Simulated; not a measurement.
A structure of Rh 3C slid on a slip plane off equilibrium:

```yaml
crystal:
  lattice:
    - [2.70822, 0.00000, 0.00000]
    - [-1.35411, 2.34539, 0.00000]
    - [0.81247, 0.00000, 19.90126]
  atoms:
    - { symbol: Rh, position: [0.00000, 0.00000, 0.00000] }
    - { symbol: Rh, position: [0.30000, 0.66667, 0.11111] }
    - { symbol: Rh, position: [0.60000, 0.33333, 0.22222] }
    - { symbol: Rh, position: [0.90000, 0.00000, 0.33333] }
    - { symbol: Rh, position: [0.20000, 0.66667, 0.44444] }
    - { symbol: Rh, position: [0.50000, 0.33333, 0.55556] }
    - { symbol: Rh, position: [0.80000, 0.00000, 0.66667] }
    - { symbol: Rh, position: [0.10000, 0.66667, 0.77778] }
    - { symbol: Rh, position: [0.40000, 0.33333, 0.88889] }
```

All values below come from PBE (plane waves to 420 eV, PAW). Scalar-relativistic, without spin–orbit coupling. Its k-point mesh 21×21×3, Fermi–Dirac width 0.05 eV.

Q: What forces act on the atoms (eV/Å, in the order given)?

A: 
| atom | Fx | Fy | Fz |
|---|---|---|---|
| Rh1 | -0.447 | -0.663 | 1.428 |
| Rh2 | -0.073 | 0.006 | -0.003 |
| Rh3 | -0.043 | -0.027 | -0.011 |
| Rh4 | 0.005 | -0.001 | -0.013 |
| Rh5 | 0.000 | 0.000 | 0.000 |
| Rh6 | -0.005 | 0.001 | 0.013 |
| Rh7 | 0.043 | 0.027 | 0.011 |
| Rh8 | 0.073 | -0.006 | 0.003 |
| Rh9 | 0.447 | 0.663 | -1.428 |
